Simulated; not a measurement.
Worked example: self-consistent single point of LuP (I4mm, 2 atoms in the cell) in the unnamed code.

Level of theory: LDA (PW92), default PAW files made with PBE (plane waves; the unnamed code).

```
LuP
1.0
    0.00000     2.74805     2.74805
    2.74805     0.00000     2.74805
    2.74805     2.74805     0.00000
Lu P
1 1
Cartesian
  0.00000   0.00000   0.05000
  2.74805   2.74805   2.74805
```

Reference input (self-consistent single point, DFT, LDA (PW92), plane waves, default PAW files made with PBE): basis.ecutwfc = 30.9 Ry; kpoints.mp_grid.grid = 10 10 10; hamiltonian.xc = lda; hamiltonian.pseudopotentials = {kind: paw} (the program's default PAW files); scf.occupations.method = fermi_dirac; scf.occupations.width = 0.0073 Ry. This run's input differs from it in these lines:

Unnamed-code input:
```diff
@@ -17,3 +17,3 @@
 scf:
-  occupations: { method: fermi_dirac, width: 0.0073 Ry }
+  occupations: { method: tetrahedron }
 output:
```

Log, with long lists cut:

```
SCF iter   1: F=—  HF=-15222.183884 eV  |F-HF|=—  |Δ(HF+E_count)|=         —  Δρ=4.53e-3  dr2=8.01e-3  ethr=1.77e-3  ⟨swp⟩=6.1  Hψ=11626  notcnv=0
all-band conjugate gradients solve this SCF's bands
preconditioner: auto → Kerker (q_TF=auto, 2.585 Å⁻¹)
SCF iter   2: F=—  HF=-15222.180867 eV  |F-HF|=—  |Δ(HF+E_count)|=   3.02e-3  Δρ=2.82e-3  dr2=2.75e-3  ethr=2.67e-5  ⟨swp⟩=3.0  Hψ=5401  notcnv=0
SCF iter   3: F=—  HF=-15222.180259 eV  |F-HF|=—  |Δ(HF+E_count)|=   6.08e-4  Δρ=1.56e-3  dr2=1.07e-3  ethr=9.16e-6  ⟨swp⟩=3.2  Hψ=3993  notcnv=0
   [... lines left out ...]
SCF iter   6: F=—  HF=-15222.179711 eV  |F-HF|=—  |Δ(HF+E_count)|=   2.92e-6  Δρ=6.53e-5  dr2=1.17e-6  ethr=1.71e-8  ⟨swp⟩=2.3  Hψ=3513  notcnv=0
SCF iter   7: F=-15222.179713 eV  HF=-15222.179713 eV  |F-HF|=7.53e-8  |Δ(HF+E_count)|=   2.19e-6  Δρ=1.11e-5  dr2=3.69e-8  ethr=3.33e-10  ⟨swp⟩=5.8  Hψ=12371  notcnv=0
the band table was not solved further: it holds the bands as the self-consistency loop left them (on a frozen-density pass, as that pass's own solve left …
SCF 1 converged in 7 iterations: F = -15222.179713 eV  dr2 = 3.69e-8
Stability not checked (fill_not_monotonic)
Free energy (F): -15222.179713 eV
Internal energy: -15222.179661 eV  (E = F + TS)
E sigma→0 (E₀):  -15222.179713 eV
Entropy (-TS):   -0.000052 eV (-0.026 meV/atom)
Fermi energy:    12.473431 eV
--- Forces (eV/Å), atoms counted from 1 ---
  atom   1  Lu     0.00000000     0.00000000    -0.25533127
  atom   2  P     -0.00000000    -0.00000000     0.25532764
--- Stress (GPa, compression-positive) ---
       -5.128584       0.000000       0.000000
        0.000000      -5.128584       0.000000
        0.000000       0.000000      -4.823004
  P = ⅓ Tr σ = -5.0267 GPa (-50.267 kbar)
  The stress holds the Pulay correction. Without it, at fixed plane waves, as pw.x and ABINIT print it: P = -5.0739 GPa
```

The run converged in 7 iterations. Against the reference run the free energy rises by 2.3 meV/atom, the pressure goes from -5.16 to -5.03 GPa and the largest force goes from 0.277 to 0.255 eV/Å. With partly filled bands, forces and stress under the tetrahedron method need not agree with the energy, so these two shifts may be artefacts of the method; a smearing scheme is the safer choice for them.

The starting cell comes from a database of computed structures (which also holds hypothetical and non-ambient phases and stackings), without a prior relaxation at this level. Its lattice was rescaled by up to half a per cent. One atom was moved a little off its site on purpose. With a pressure of about -5 GPa the cell is away from its equilibrium volume at this level. The unnamed code's pressure includes its estimate of the finite-basis (Pulay) stress. The run gives no clean gap (levels at the Fermi energy touch, overlap or are partly filled on this k-mesh), which alone does not show that the compound is a metal.
